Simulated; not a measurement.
Si(100)-2x1:H with two OH, 5 layers, surface cell 7.7 x 15.3 Å, 2x1x1 k points. Geometries come from PBE-D3(BJ) (plane waves to 420 eV, PAW). The slab states were run without spin polarisation. Static barriers from climbing-image NEB or a saddle search; ends from one prepared geometry each; cell size not converged. The program's default check of the saddle order raised no doubt, which doesn't prove first order.

Consider this step: H2O attacks the fragment of TMG (twice exchanged) and alkane forms, starting from the surface left by an earlier step (the surface fragment of TMG exchanges a second ligand with a neighbouring O-H group), after CH4 has left. At the start H2O is already bound to Ga (Ga-O 2.17 Å), and at the end the new CH4 is still at the surface (Ga-C 3.08 Å), so the energies don't count from free H2O or to free CH4.

The other functionals are single points on the PBE-D3(BJ) start, top and end, without a dispersion term unless named (r2SCAN at 500 eV).

```csv
functional,barrier (eV),reaction energy (eV)
PBE-D3(BJ),1.30,0.07
PBE,1.29,0.07
RPBE,1.33,-0.02
PBEsol,1.19,0.19
LDA,1.16,0.28
r2SCAN,(withheld),(withheld)
"PBE-D3(BJ), denser k mesh",1.30,0.07
"PBE, unshifted mesh",1.29,0.07
"HSE06, unshifted mesh",(withheld),0.11
```

Task: Complete the blanks.

Result: 
- r2SCAN, barrier (eV): 1.36
- r2SCAN, reaction energy (eV): 0.08
- HSE06, unshifted mesh, barrier (eV): 1.41

Here TMG is trimethylgallium.
